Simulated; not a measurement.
```yaml
crystal:
  lattice:
    - [0.02503, 2.74533, 2.74533]
    - [2.74533, 0.02503, 2.74533]
    - [2.74533, 2.74533, 0.02503]
  atoms:
    - { symbol: Ga, position: [0.00057, 0.00057, 0.00057] }
    - { symbol: P, position: [0.24943, 0.24943, 0.24943] }
```

Calculation: r2SCAN with spin-orbit coupling, rigid bands (plane waves, PAW). Condition of this run: uniaxial stress along [111] of -2 GPa (compression positive) (the target of the relaxation). Geometry: cell and atoms relaxed with r2SCAN, then loaded as said.

Problem. What conductivity effective mass (n e² τ/σxx, x along a cubic axis) do dilute electrons have at 300 K?

Solution. 0.34 mₑ.

Problem. Predict the same mass, from σxx, for dilute holes at 300 K.

Solution. 0.44 mₑ. The stress makes conduction anisotropic, which σxx alone doesn't show: along [111] holes are heavier than across it, and electrons lighter.

Problem. And the band gap?

Solution. 1.79 eV at this level; semilocal functionals usually fall short of the measured gap.

Rigid bands, one relaxation time for all states, no polarons.
